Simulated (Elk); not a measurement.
# Several settings converged on LaTe (Fm-3m, 2 atoms in the cell)

```xyz
2
Lattice="0.0000 3.2309 3.2309 3.2309 0.0000 3.2309 3.2309 3.2309 0.0000" Properties=species:S:1:pos:R:3 pbc="T T T"
La     0.0000     0.0000     0.0000
Te     3.2309     3.2309     3.2309
```

Base method: PBEsol, all-electron FP-LAPW, Elk's shipped species files, APW+lo basis with extra local orbitals in Elk.

Base settings: xctype = 22; rgkmax = 8; swidth = 0.00367493 Ha; ngridk = 4 4 4; gmaxvr = 16 1/bohr; nxlo = 2; lorbcnd = true; lmaxi = 2; maxscl = 100.

**The k-point mesh**

The second cell is the first with its lattice scaled by 0.98.

Only quantities that move along the ladder and can be compared are tabulated.

```csv
ngridk,free energy less the last step's (meV/atom),energy of the compressed cell less the first (meV/atom)
2 2 2,5.31,17.60
4 4 4,-1.33,-2.72
5 5 5,-7.40,-1.10
7 7 7,1.39,0.07
8 8 8,0.48,-0.39
10 10 10,0.27,-0.39
13 13 13,0.00,-0.58
```

Coarsest ngridk that holds the energy of the compressed cell less the first within 1 meV/atom of the last step, with all finer ones: 5 5 5; the step before is off by 2.1 meV/atom.

Coarsest ngridk that holds the free energy within 1 meV/atom of the last step, with all finer ones: 8 8 8; the step before is off by 1.4 meV/atom.

The energy difference between the two cells stays within 1 meV/atom of the last step's from 5 5 5 on, the total only from 8 8 8 on: at 5 5 5 most of the error is common to both cells and cancels. At 2 2 2 and 4 4 4 it does not cancel: there the difference is further off than the total.

**The k-point mesh at a smearing width of 0.05 eV**

In this ladder: swidth = 0.00183747 Ha.

The second cell is the first with its lattice scaled by 0.98.

Only quantities that move along the ladder and can be compared are tabulated.

| ngridk | free energy less the last step's (meV/atom) | energy of the compressed cell less the first (meV/atom) |
|---|---|---|
| 3 3 3 | 41.83 | 2.52 |
| 5 5 5 | -5.35 | -1.39 |
| 7 7 7 | 3.19 | -0.66 |
| 8 8 8 | 2.38 | -0.88 |
| 12 12 12 | 0.00 | -1.54 |

Coarsest ngridk that holds the free energy within 2 meV/atom: not settled: the last two steps still differ by 2.4 meV/atom, over half the tolerance, so the ladder does not show it.

Coarsest ngridk that holds the energy of the compressed cell less the first within 2 meV/atom of the last step, with all finer ones: 5 5 5; the step before is off by 4.1 meV/atom.

**The width of Methfessel-Paxton smearing**

In this ladder: ngridk = 7 7 7; stype = 1.

Narrow widths need finer meshes than wide ones, so the last steps can hold mesh noise.

Only quantities that move along the ladder and can be compared are tabulated; pressure and forces are left out, as mesh noise rules them at narrow widths.

| swidth | total energy (no entropy term) less the last step's (meV/atom) |
|---|---|
| 0.0367493 Ha | -94.14 |
| 0.0183747 Ha | -18.84 |
| 0.0110248 Ha | 1.81 |
| 0.00367493 Ha | 0.00 |

Widest swidth that holds the total energy (no entropy term) within 5 meV/atom of the last step, with all finer ones: 0.0110248 Ha; the step before is off by 19 meV/atom.

On the base run: the starting cell comes from a database of computed structures (which also holds hypothetical and non-ambient phases and stackings), without a prior relaxation at this level. Its lattice was rescaled by up to half a per cent. Values depend on the basis (sphere radii, cutoffs, local orbitals), which need not be converged. Without a gap this mesh is coarse (it stands for a supercell whose shortest vector is 18 Å).

Left out of this page: 2 runs of the series outside the window shown, repeating another row's setting, or not comparable.
